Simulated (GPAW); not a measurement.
Worked example: self-consistent single point of BiSb (R3m, 2 atoms in the cell) in GPAW.

Method: PBEsol, GPAW PAW datasets PBEsol (made by gpaw-setup) (plane waves; GPAW).

```
BiSb
1.0
    2.21516     1.27893     3.95527
   -2.21516     1.27893     3.95527
    0.00000    -2.55785     3.95527
Sb Bi
1 1
Direct
  0.77224   0.77224   0.77224
  0.23196   0.23196   0.23196
```

Reference input (self-consistent single point, DFT PBEsol, plane waves, GPAW PAW datasets PBEsol (made by gpaw-setup)): mode = pw; ecut = 550 eV; xc = PBEsol; kpts = 3 3 3; mesh shift (steps) = 0 0 0; occupations.name = fermi-dirac; occupations.width = 0.1 eV; nbands = -4; convergence.forces = 0.001 eV/Å; convergence.bands = -2; symmetry.symmorphic = false; symmetry.tolerance = 0.0005. This run's input differs from it in these lines:

```diff
@@ -12,3 +12,3 @@
 
-calc = GPAW(mode=PW(550),
+calc = GPAW(mode=PW(385),
             xc='PBEsol',
```

Log, with long lists cut:

```
     iter     time        total  log10-change:
                         energy   eigst   dens  force
iter:   1 --:--:--    -9.809344   +0.50
iter:   2 --:--:--    -9.835492   -0.05  -1.70
iter:   3 --:--:--    -9.827108   -0.87  -1.71
iter:   4 --:--:--    -9.825548c  -1.97  -1.80
iter:   5 --:--:--    -9.820997c  -2.75  -2.17
iter:   6 --:--:--    -9.821843c  -3.34  -2.35
iter:   7 --:--:--    -9.822102c  -4.14  -2.60
iter:   8 --:--:--    -9.820337c  -3.88  -2.58
   [... 3 lines left out ...]
iter:  12 --:--:--    -9.820423c  -5.43  -3.50
iter:  13 --:--:--    -9.820426c  -6.62  -3.64
iter:  14 --:--:--    -9.820420c  -5.86  -3.64
iter:  15 --:--:--    -9.820415c  -6.16  -3.77
iter:  16 --:--:--    -9.820415c  -7.07  -4.16c
iter:  17 --:--:--    -9.820414c  -7.40c -4.22c
iter:  18 --:--:--    -9.820414c  -8.43c -4.51c -3.12c
Converged after 18 iterations.

Dipole moment: (-0.000000, -0.000000, -0.887776) |e|*Ang

Energy contributions relative to reference atoms: (reference = -760898.679690)

Kinetic:        +15.912575
Potential:      -15.782080
External:        +0.000000
XC:              -8.809123
Entropy (-ST):   -0.000665
Local:           -1.141454
SIC:             +0.000000
--------------------------
Free energy:     -9.820747
Extrapolated:    -9.820414

Showing only first 2 kpts
 Kpt  Band  Eigenvalues  Occupancy
  0    13      4.58298    1.99999
  0    14      4.58299    1.99999
  0    15      7.98775    0.00000
  0    16      8.75202    0.00000

  1    13      3.59939    2.00000
  1    14      3.66801    2.00000
  1    15      8.20659    0.00000
  1    16      8.47567    0.00000

Fermi level: 5.85894

Gap: 1.418 eV
Transition (v -> c):
  (s=0, k=2, n=14, [0.33, 0.00, 0.00]) -> (s=0, k=2, n=15, [0.33, 0.00, 0.00])
No difference between direct/indirect transitions
Energy (eV): -9.820414

Forces in eV/Ang:
  0 Sb   -0.00000    0.00000   -0.16978
  1 Bi   -0.00000    0.00000    0.16672

Stress tensor:
     0.017703    -0.000000     0.000000
    -0.000000     0.017703     0.000000
     0.000000     0.000000     0.034113
Stress (GPa, Voigt): [ 2.8364  2.8364  5.4656  0.      0.     -0.    ]
```

The run converged in 18 iterations. GPAW prints stress with tension positive. Against the reference run the free energy goes up by 122 meV/atom, the pressure goes from -0.57 to -3.71 GPa, the largest force goes from 0.157 to 0.170 eV/Å and the gap on the mesh stays at 1.418 eV. That is not the material's gap: the 3 × 3 × 3 mesh misses the zone-boundary points L and T, where the band edges of Bi–Sb crystals lie, and these are semimetals or narrow-gap semiconductors.

The starting cell comes from a database of computed structures (which also holds hypothetical and non-ambient phases and stackings), without a prior relaxation at this level. Its lattice was rescaled by up to half a per cent. One atom was moved a little off its site on purpose. Spin-orbit coupling is off.
